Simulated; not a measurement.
The starting structures come from a database of crystals and need not be the phases stable at ambient conditions.

Input:

```yaml
crystal:
  lattice:
    - [4.74978, 0.00000, 0.00000]
    - [0.00000, 5.11724, 0.00000]
    - [0.00000, 0.00000, 8.83457]
  atoms:
    - { symbol: Li, position: [0.00000, 0.50000, 0.00000] }
    - { symbol: Li, position: [0.50000, 0.00000, 0.00000] }
    - { symbol: Li, position: [0.50000, 0.00000, 0.50000] }
    - { symbol: Li, position: [0.00000, 0.50000, 0.50000] }
    - { symbol: Ta, position: [0.44176, 0.44892, 0.25000] }
    - { symbol: Ta, position: [0.55824, 0.55108, 0.75000] }
    - { symbol: Ta, position: [0.94176, 0.05108, 0.75000] }
    - { symbol: Ta, position: [0.05824, 0.94892, 0.25000] }
    - { symbol: O, position: [0.69853, 0.12030, 0.25000] }
    - { symbol: O, position: [0.30147, 0.87970, 0.75000] }
    - { symbol: O, position: [0.19853, 0.37970, 0.75000] }
    - { symbol: O, position: [0.80147, 0.62030, 0.25000] }
    - { symbol: O, position: [0.21101, 0.20684, 0.10592] }
    - { symbol: O, position: [0.78899, 0.79316, 0.89408] }
    - { symbol: O, position: [0.71101, 0.29316, 0.89408] }
    - { symbol: O, position: [0.28899, 0.70684, 0.10592] }
    - { symbol: O, position: [0.28899, 0.70684, 0.39408] }
    - { symbol: O, position: [0.71101, 0.29316, 0.60592] }
    - { symbol: O, position: [0.78899, 0.79316, 0.60592] }
    - { symbol: O, position: [0.21101, 0.20684, 0.39408] }
```

Space group of this cell: Pnma. The cell is taken as given; by PBEsol its mean pressure is -6.8 GPa.

These are PBEsol (plane waves, PAW) values and carry that method's errors.

The current runs along the normal of the first two printed vectors; no spin-orbit coupling. Scaled by the factor s: the length along the current (ions clamped). Meshes 6×6×4 and 6×6 across the current in all rows.

```csv
s,mean pressure (GPa),band gap (eV)
0.97,-2.3,?
1.00,-6.8,2.46
1.03,-10.6,2.37
```

### Question
Take the slope of the band gap against ln s from the two given rows, extrapolate to s = 0.97, and say what the run there gives.

### Answer
Slope = (2.37 − 2.46) / ln 1.03 = -3.04 eV. The line gives 2.46 + (-3.04) × ln 0.97 = 2.55 eV. The run gives 2.57 eV, which agrees with the line to within what the rounding of the gaps allows: no curvature can be read from these rows.
